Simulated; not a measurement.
**BaMoO3: alloy series**

Take BaMoO$_{3}$ in the cubic perovskite structure (space group Pm-3m, No. 221; a = 4.009 Å; a cell from a computed database, its experimental status unchecked) as the base.

The other end (x = 1) is BeMoO$_{3}$ in the cubic perovskite structure (space group Pm-3m, No. 221; a hypothetical phase, not in the database extracts checked): 11.37 Å³/atom, gap zero; this end may not be an ambient phase.

Be replaces a fraction x of Ba; each row is one arrangement (x, atoms in the cell, starting space group or random), relaxed in cell and positions within its starting symmetry, which keeps the small Be at the centre of the large Ba site.

All numbers come from plane-wave PAW DFT at the PBEsol level (unnamed code 420 eV), without spin-orbit coupling.

Notes on the quantities. mixing energy: to 0.01 eV only: unlike meshes or grids; against an end that may be hypothetical; deviation of the volume from the linear: Vegard-type) interpolation.

```json
[
 {"change": "base", "mixing energy": "–", "deviation of the volume from the linear": "–", "density": "7.25 g/cm³", "shortest interatomic distance": "2.005 Å"},
 {"change": "x(Be) = 0.5, 10 atoms, P4/mmm (arrangement B: Ba and Be in alternating layers along c)", "mixing energy": "0.00 eV/atom", "deviation of the volume from the linear": "+0.6 %", "density": "5.91 g/cm³", "shortest interatomic distance": "1.889 Å"},
 {"change": "x(Be) = 0.5, 10 atoms, P4/mmm (arrangement A: Ba and Be in separate columns along c, alternating like a checkerboard)", "mixing energy": "+0.01 eV/atom", "deviation of the volume from the linear": "+0.5 %", "density": "5.92 g/cm³", "shortest interatomic distance": "1.963 Å"},
 {"change": "x(Be) = 0.5, 10 atoms, Fm-3m", "mixing energy": "-0.01 eV/atom", "deviation of the volume from the linear": "+0.2 %", "density": "5.93 g/cm³", "shortest interatomic distance": "1.966 Å"}
]
```

Other magnetic orders, which the real material may have, were not ruled out. Each cell is one ordered arrangement of few atoms, which overstates ordering effects compared with a random alloy. No phonon test of stability was made. No Hubbard U is applied, and correlation can decide whether such a compound is a metal. The two P4/mmm arrangements are spin-polarised, with a moment of about 0.9 μB per cell, whose largest site share is on the loosely held Be and not on Mo; the Fm-3m arrangement and both ends were run without spin polarisation, so the mixing energies of the P4/mmm rows compare unlike spin treatments. Many cubic perovskites are stable only at high temperature; tilts and polar distortions were not tested.
